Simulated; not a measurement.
zinc blende GaSb, (001) cell, strained to GaSb -1.0% (held in plane at the lattice of GaSb strained by -1 %): strain -0.89 and -0.89 % in plane, +0.67 % along the normal after relaxing.

```xyz
4
Lattice="4.3556 0.0000 0.0000 0.0000 4.3556 0.0000 0.0000 0.0000 6.2565" Properties=species:S:1:pos:R:3 pbc="T T T"
Ga     0.0000     0.0000     0.0000
Sb     2.1778     0.0000     1.5641
Ga     2.1778     2.1778     3.1283
Sb     0.0000     2.1778     4.6924
```

Values marked by level come from PBE (plane waves to 420 eV, PAW); r2SCAN (plane waves to 500 eV, PAW); HSE06 (plane waves to 420 eV, PAW). Geometries and values that name no level are of the first. Scalar-relativistic, without spin–orbit coupling; with elements this heavy it can move edges by tenths of an eV. Its k-point mesh 7×7×5, Fermi–Dirac width 0.01 eV. HSE06 ran on meshes of its own (5×5×3); its edges and gaps are taken over the mesh and over extra points off it, mostly where PBE has its edges.

All levels ran on one geometry.

| level | mesh | gap (eV) | valence edge over the mean potential (eV) | conduction edge (eV) |
|---|---|---|---|---|
| PBE | 7×7×5 | under 0.05 | – | – |
| r2SCAN | 7×7×5 | 0.16 | 2.17 | 2.33 |
| HSE06 | 5×5×3 | 0.50 | 2.02 | 2.52 |
